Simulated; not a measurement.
Start of a relaxation of Ti2(Al,Sn)C alloy cell AlSn3Ti8C4 (211 MAX phase start), prepared with a machine-learned potential:

```xyz
16
Lattice="3.1619 0.0000 0.0000 0.0000 5.4723 0.0000 0.0000 0.0000 13.8023" Properties=species:S:1:pos:R:3 pbc="T T T"
Ti     3.1619     1.8085     1.1448
Ti     1.5809     4.5760     1.1286
Ti     1.5809     0.9213    12.7559
Ti     0.0000     3.6402    12.7663
Ti     1.5809     0.9213     7.9476
Ti     0.0000     3.6402     7.9371
Ti     3.1619     1.8085     5.7564
Ti     1.5809     4.5760     5.7725
Sn     3.1619     1.8282    10.3517
Sn     1.5809     4.5559    10.3517
Al     1.5809     0.9167     3.4506
Sn     0.0000     3.6401     3.4506
C      0.0000     0.0023     0.0295
C      1.5809     2.7341     0.0494
C      0.0000     0.0023     6.8716
C      1.5809     2.7341     6.8518
```

These are PBE (plane waves to 420 eV, PAW) values and carry that method's errors. Scalar-relativistic, without spin–orbit coupling; the runs are not spin-polarised. Its k-point mesh 10×6×3, Fermi–Dirac width 0.05 eV.

Held fixed: nothing of the cell; free forces relaxed under 0.03 eV/Å.

Q: What does it relax into, and how much energy is released?

A: The energy falls by 0.099 eV, and the end has space group Pmm2, which the start had and the run cannot lower.

```xyz
16
Lattice="3.1476 0.0000 0.0000 0.0000 5.4400 0.0000 0.0000 0.0000 13.7909" Properties=species:S:1:pos:R:3 pbc="T T T"
Ti     3.1476     1.7967     1.1469
Ti     1.5738     4.5515     1.1389
Ti     1.5738     0.9103    12.6891
Ti     0.0000     3.6243    12.6967
Ti     1.5738     0.9103     7.9972
Ti     0.0000     3.6243     7.9897
Ti     3.1476     1.7967     5.7485
Ti     1.5738     4.5515     5.7566
Sn     3.1476     1.8102    10.3432
Sn     1.5738     4.5325    10.3432
Al     1.5738     0.9041     3.4477
Sn     0.0000     3.6254     3.4477
C      0.0000     0.0002     0.0101
C      1.5738     2.7210     0.0264
C      0.0000     0.0002     6.8854
C      1.5738     2.7210     6.8690
```
